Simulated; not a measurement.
**(Hf,Zr)SiO4: HfZrO₈Si₂**

A 48-atom cell of (Hf,Zr)SiO4 started in the zircon structure, site fractions Hf 0.500, Zr 0.500, short-range order 0.00 among the nearest mixed sites of the first mixed sublattice (0 is random, a negative value favours unlike neighbours), space group I2_12_12_1 at the end, an ordered arrangement that its symmetry holds.

The mixing enthalpy is taken against the end members in the zircon type (which need not be the stable form of every end member), relaxed in the same cell and mesh.

Levels used, each named beside its values: PBE (plane waves to 420 eV, PAW); PBE with spin-orbit coupling (plane waves to 420 eV, PAW). Geometries and values that name no level are of the first. Values not marked SOC have no spin–orbit coupling; PBE gaps are too small against experiment. Its k-point mesh 4×3×3, Fermi–Dirac width 0.01 eV.

- volume per atom = 11.13 Å³
- O–Zr bonds (within 1.22 times the sum of covalent radii) = 2.217 Å on average, from 2.147 to 2.287 (32)
- Hf–O bonds (within 1.22 times the sum of covalent radii) = 2.209 Å on average, from 2.138 to 2.281 (32)
- O–Si bonds (within 1.22 times the sum of covalent radii) = 1.639 Å on average, from 1.638 to 1.639 (32)
- Si–Zr contacts across shared O–O edges, not bonds (within 1.22 times the sum of covalent radii) = 3.011 Å on average, from 3.010 to 3.013 (8)
- mixing enthalpy per site of the mixed sublattice = 1 meV
- departure of the mean lattice parameter from Vegard's line = under 0.15 %, inside the noise of the relaxations
- PBE gap over the mesh and listed points off it = 4.67 eV
- PBE+SOC gap over the mesh and listed points off it = 4.67 eV

```
CELL_PARAMETERS angstrom
      6.66053    -0.00003     6.02008
      0.00002    -6.66049    -6.02007
     -0.00004     6.66049    -6.02007
ATOMIC_POSITIONS crystal
  Zr 0.99979 0.49979 0.50000
  Hf 0.50020 0.75000 0.25020
  Zr 0.00021 0.00021 0.00000
  Hf 0.49980 0.25000 0.74980
  Hf 0.00000 0.12516 0.62516
  Hf 0.50000 0.37484 0.37484
  Zr 0.00000 0.62518 0.12518
  Zr 0.50000 0.87482 0.87482
  Si 0.50000 0.62457 0.62457
  Si 0.00000 0.87543 0.37543
  Si 0.50000 0.12485 0.12485
  Si 0.00000 0.37515 0.87515
  Si 0.00089 0.25000 0.25089
  Si 0.49914 0.49914 0.00000
  Si 0.99911 0.75000 0.74911
  Si 0.50086 0.00086 0.50000
  O  0.49984 0.68199 0.99931
  O  0.99982 0.93254 0.74722
  O  0.50016 0.18290 0.49815
  O  0.00019 0.43194 0.24872
  O  0.68377 0.80696 0.80686
  O  0.18421 0.05780 0.55772
  O  0.68350 0.30721 0.30730
  O  0.18448 0.55738 0.05747
  O  0.00018 0.24740 0.43272
  O  0.49985 0.49800 0.18274
  O  0.99981 0.74853 0.93175
  O  0.50016 0.99946 0.68215
  O  0.31623 0.62308 0.62319
  O  0.81579 0.87352 0.37360
  O  0.31650 0.12380 0.12371
  O  0.81552 0.37299 0.87290
  O  0.49992 0.44220 0.62640
  O  0.99989 0.69304 0.37681
  O  0.50009 0.94262 0.12710
  O  0.00009 0.19279 0.87629
  O  0.18532 0.25260 0.25278
  O  0.68268 0.50054 0.00070
  O  0.18322 0.75147 0.75128
  O  0.68474 0.00200 0.50185
  O  0.50008 0.62648 0.44228
  O  0.00011 0.87692 0.19314
  O  0.49991 0.12701 0.94253
  O  0.99991 0.37620 0.69270
  O  0.31526 0.31710 0.81726
  O  0.81468 0.56747 0.56728
  O  0.31732 0.81801 0.31786
  O  0.81678 0.06806 0.06825
```
